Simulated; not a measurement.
## LiC, pressure series

Take LiC (space group Immm, No. 71; a = 3.573 Å, b = 4.805 Å, c = 5.305 Å) as the base.

Cell and atoms are relaxed at each pressure.

Calculations: PBEsol/PAW, no spin-orbit coupling.

Notes on the quantities. enthalpy: H = E + PV relative to the base's energy.

```csv
case,enthalpy,band gap,electron mass,density
base,–,3.16 eV,"1.3 mₑ along a, 0.42 mₑ along b, 0.46 mₑ along c (at Γ)",1.38 g/cm³
pressure −2 GPa,-0.15 eV/atom,3.27 eV,"1.3 mₑ along a, 0.45 mₑ along b, 0.50 mₑ along c (at Γ)",1.31 g/cm³
pressure −1 GPa,-0.07 eV/atom,3.21 eV,"1.3 mₑ along a, 0.43 mₑ along b, 0.48 mₑ along c (at Γ)",1.35 g/cm³
pressure 1.8 GPa,+0.13 eV/atom,3.08 eV,–,1.44 g/cm³
pressure 4.2 GPa,+0.29 eV/atom,2.98 eV,"1.8 mₑ along a, 0.40 mₑ along b, 0.46 mₑ along c (at Γ)",1.50 g/cm³
pressure 9 GPa,+0.59 eV/atom,2.81 eV,"1.3 mₑ along a, 0.33 mₑ along b, 0.36 mₑ along c (at Γ)",1.62 g/cm³
pressure 18 GPa,+1.10 eV/atom,2.49 eV,"1.3 mₑ along a, 0.27 mₑ along b, 0.32 mₑ along c (at Γ)",1.79 g/cm³
pressure 30 GPa,+1.73 eV/atom,2.03 eV,"1.2 mₑ along a, 0.22 mₑ along b, 0.27 mₑ along c (at Γ)",1.98 g/cm³
pressure 45 GPa,+2.44 eV/atom,1.54 eV,"1.2 mₑ along a, 0.18 mₑ along b, 0.22 mₑ along c (at Γ)",2.17 g/cm³
pressure 60 GPa,+3.09 eV/atom,1.12 eV,"1.2 mₑ along a, 0.14 mₑ along b, 0.19 mₑ along c (at Γ)",2.34 g/cm³
```

Load acts through the strain it causes; cell and atoms are relaxed under it. Effective masses come from finite differences of ±0.01 Å⁻¹. Stability against distortions was not tested. No other phases were tried under pressure.
